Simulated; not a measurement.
Start from MnPt$_{3}$ in the Cu3Au type structure (space group Pm-3m, No. 221; ferromagnetic; relaxed with 0.1 eV smearing).

```
CELL_PARAMETERS angstrom
      3.87350     0.00000     0.00000
      0.00000     3.87350     0.00000
      0.00000     0.00000     3.87350
ATOMIC_POSITIONS crystal
  Mn 0.00000 0.00000 0.00000
  Pt 0.00000 0.50000 0.50000
  Pt 0.50000 0.00000 0.50000
  Pt 0.50000 0.50000 0.00000
```

Cartesian axes are those of the cell as printed.

Method: plane-wave PAW DFT at the PBEsol level (unnamed code 420 eV), no SOC.

One thing is altered: the cell is compressed by 4.72 % along x with no lateral relaxation; the atoms relax in the strained cell.

Stress of the strained cell less that of the base (GPa, compression positive):
```
   19.0     0.0     0.0
    0.0    11.4     0.0
    0.0     0.0    11.4
```

**Question.** Which secant stiffness values (nonlinear terms included at this strain) does this give?

**Answer.** −Δσ_ii/ε with ε = -0.0472: C11 ≈ 402 GPa, C12 ≈ 242 GPa and C13 ≈ 242 GPa.

As a check, the harmonic strain energy −½ V₀ Δσ:ε is 41 meV/atom; the computed energy rise is 39 meV/atom.

The magnetic state is the one reached from the starting moments; the real material's order can differ, and small cells can't hold many antiferromagnetic ones. Stability against distortions was not tested.
